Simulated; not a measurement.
# Pulling apart cubic BaZrO3 on a (100) plane

A periodic column of 15 atoms of cubic BaZrO3 on a (100) plane, 12.7 Å high with a cross-section of 17.87 Å², is opened rigidly by δ between two planes (BaO and ZrO2) that lie 2.11 Å apart in the crystal; no atom relaxes. E is the energy per area over the closed crystal. It reaches 2.12 J/m² at δ = 3.5 Å and 2.161 J/m² at 7 Å, which is taken as W, the work of separation into unrelaxed faces. Rose's binding relation, made for metals, has E = W·[1 - (1 + t)·exp(-t)] with t = δ/λ, so each row gives a t, and t should be a line through zero in δ. At large t a small error in W moves t much: 1 % in W is about 0.05 at t = 3. Method: PBE (plane waves to 420 eV, PAW). All rows share a 7×7×3 k mesh and Fermi-Dirac smearing of 0.05 eV (energies taken to zero smearing), without spin polarisation, spin-orbit coupling or a dipole correction (the two faces differ).

```csv
δ (Å),t,E (J/m²)
0.30,0.63,0.285
0.45,0.93,0.518
0.60,1.23,0.753
0.80,1.62,1.040
1.00,2.00,1.283
1.70,?,?
```

Taking a straight line for t over the 5 complete rows: With u = δ - 0.63, the rows have u = -0.33000, -0.18000, -0.03000, 0.17000, 0.37000. Means: u 0, t 1.282. About the means, the sum of products is 0.60320 and the sum of squares of u is 0.30800; the slope is their ratio. Least squares gives t = 1.282 + 1.958·u. Residuals (row less fit): -0.006, 0.000, 0.007, 0.005, -0.006; standard error 0.007 (degrees of freedom: 3). The slope gives λ = 0.51 Å, and the line's value at δ = 0 is 0.05, where the relation has zero. The relation's largest opening stress is W/(e·λ) = 2.161/(2.718 × 0.51) × 10 = 16 GPa; the steepest step between computed openings has 16 GPa.

Q: What does the fit predict for t at δ = 1.70, and how far is the calculated value from it?

A: u = 1.07000, so t = 1.282 + 1.958 × 1.07000 = 3.377. The calculation gives 3.27, 0.107 below the prediction. The row lies outside the fitted rows, so this is an extrapolation.

 Openings of 0.15, 1.3, 2.2 and 2.8 Å were run too and aren't shown. Only series are tabulated where E rises all the way to W of 0.6 J/m² or more and the shown t lie near a line through zero, so the table doesn't show how often the relation holds.

In energy, the predicted t means E = 2.161 × [1 - (1 + 3.38)·exp(-3.38)] = 1.84 J/m², against 1.81 J/m² from the run.

Each row is one calculation, so residuals can be the form's limits or numerical noise.
